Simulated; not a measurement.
Pressure series in SrF2

Take SrF2 in the fluorite structure (space group Fm-3m, No. 225; a = 5.8573 Å) as the base.

Cell and atoms are relaxed at each pressure.

Levels (PAW): PBE (420 eV, no spin-orbit coupling); PBEsol (420 eV, no spin-orbit coupling).

The base cell above is that of PBE; each level relaxes its own structures.

| case | lattice parameter a, PBE | lattice parameter a, PBEsol |
|---|---|---|
| pressure −2 GPa | 5.922 Å | 5.814 Å |
| pressure −1 GPa | 5.888 Å | 5.785 Å |
| pressure 0.3 GPa | 5.848 Å | 5.750 Å |
| pressure 0.7 GPa | 5.837 Å | 5.740 Å |
| pressure 1.5 GPa | 5.814 Å | 5.720 Å |
| pressure 3 GPa | 5.776 Å | 5.686 Å |
| pressure 5 GPa | 5.729 Å | 5.645 Å |
| pressure 7.5 GPa | 5.677 Å | 5.598 Å |
| pressure 10 GPa | 5.632 Å | 5.557 Å |

PBE lies above PBEsol in every row, by 0.075 Å to 0.108 Å. They put the cases in the same order.

Load acts through the strain it causes; cell and atoms are relaxed under it. Whether these cells are dynamically stable was not tested. Competing high-pressure phases were not computed.
